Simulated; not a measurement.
Consider the following.

```yaml
crystal:
  lattice:
    - [0.00000, 3.71490, 3.71490]
    - [3.71490, 0.00000, 3.71490]
    - [3.71490, 3.71490, 0.00000]
  atoms:
    - { symbol: Si, position: [0.25000, 0.25000, 0.25000] }
    - { symbol: Si, position: [0.00000, 0.00000, 0.00000] }
    - { symbol: O, position: [0.12500, 0.12500, 0.62500] }
    - { symbol: O, position: [0.12500, 0.62500, 0.12500] }
    - { symbol: O, position: [0.12500, 0.12500, 0.12500] }
    - { symbol: O, position: [0.62500, 0.12500, 0.12500] }
```

Level of theory: PBEsol with spin-orbit coupling, rigid bands (plane waves, PAW). Geometry: cell and atoms relaxed with PBEsol.

Problem. Predict the electron conductivity mass (n e² τ/σ) at 300 K, by direction if it differs.

Solution. 0.60 mₑ.

Problem. What conductivity effective mass do dilute holes have at 300 K?

Solution. 1.81 mₑ.

Problem. And the band gap?

Solution. 5.48 eV at this level; semilocal functionals usually fall short of the measured gap.

Rigid bands, one relaxation time for all states, no polarons.

SiO2 (Fd-3m) is not the form stable at room temperature and pressure; it is a metastable, high-pressure, high- or low-temperature or hypothetical form.
